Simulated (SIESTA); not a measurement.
Worked example: self-consistent single point of LuH2 (I4mm, 3 atoms in the cell) in SIESTA.

Method of the run: SIESTA 5.4.2 with GGA PBEsol, numerical atomic orbitals TZDP, PseudoDojo PBEsol standard norm-conserving potentials (rewritten from UPF to PSML).

```xyz
3
Lattice="0.0000 2.5021 2.5021 2.5021 0.0000 2.5021 2.5021 2.5021 0.0000" Properties=species:S:1:pos:R:3 pbc="T T T"
Lu     0.0000     0.0000     0.0500
H      1.2510     1.2510     1.2510
H      3.7531     3.7531     3.7531
```

Reference input (self-consistent single point, DFT, GGA PBEsol, numerical atomic orbitals DZP, PseudoDojo PBEsol standard norm-conserving potentials (rewritten from UPF to PSML)): XC.functional = GGA; XC.authors = PBEsol; potentials = PseudoDojo PBEsol standard; PAO.BasisSize = DZP; PAO.EnergyShift = 0.01 Ry; MeshCutoff = 300 Ry; kgrid.MonkhorstPack = 4 4 4; OccupationFunction = MP; OccupationMPOrder = 0; ElectronicTemperature = 100 meV; MaxSCFIterations = 150; SCF.Mixer.Method = Pulay. This run's input differs from it in these lines:

```diff
@@ -25,3 +25,3 @@
 XC.authors                   PBEsol
-PAO.BasisSize                DZP
+PAO.BasisSize                TZDP
 PAO.EnergyShift              0.01 Ry
```

Output (repeated stretches shortened):

```
reinit: Reading from file input.fdf

reinit: System Name: LuH2
reinit: System Label: LuH2

[...]

POLgen: Polarization orbital for state 1s
Split-norm parameter is too small, (degenerate 2nd zeta):   0.150000
stopping program

Stopping Program from Node:    0
Stopping Program from Node:    0
```

The program stopped before any SCF iteration, while it built the basis of H: TZDP asks for a second polarization zeta, which came out degenerate at the split norm of 0.15. The reference input with DZP, which needs only one polarization zeta, converged.

The starting cell comes from a database of computed structures (which also holds hypothetical and non-ambient phases and stackings), without a prior relaxation at this level. Its lattice was rescaled by up to half a per cent. One atom was moved a little off its site on purpose.
